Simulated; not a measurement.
**ZnGeP2: response to strain**

The parent structure is ZnGeP2 in the chalcopyrite structure (space group I-42d, No. 122; a = 5.4999 Å, c = 10.8447 Å). Axes: x, y, z lie along a, b, c of the conventional cell.

Strains are applied to the cell and any free atomic positions relax.

Calculations: PBE, no SOC.

Notes on the quantities. band gap: an upper bound: an edge found on the path is not a true extremum; the base alone; energy relative to the base: free energy F; pressure: mean of the normal stresses, compression positive.

```
case                            band gap  energy relative to the base    pressure  volume per atom
------------------------------  --------  ---------------------------  ----------  ---------------
base                             1.14 eV                   0 meV/atom    0.00 GPa         20.50 Å³
uniaxial strain ε_xx = +1.50 %   1.06 eV                   (withheld)   -1.07 GPa         20.81 Å³
uniaxial strain ε_xx = +2.25 %   1.00 eV                   (withheld)  (withheld)         20.96 Å³
uniaxial strain ε_xx = +3.00 %   0.94 eV                +6.7 meV/atom  (withheld)         21.12 Å³
```

Task: Complete the table.

Result: 
- uniaxial strain ε_xx = +1.50 %, energy relative to the base: +1.7 meV/atom
- uniaxial strain ε_xx = +2.25 %, energy relative to the base: +3.8 meV/atom
- uniaxial strain ε_xx = +2.25 %, pressure: -1.57 GPa
- uniaxial strain ε_xx = +3.00 %, pressure: -2.05 GPa

No phonon test of stability was made.
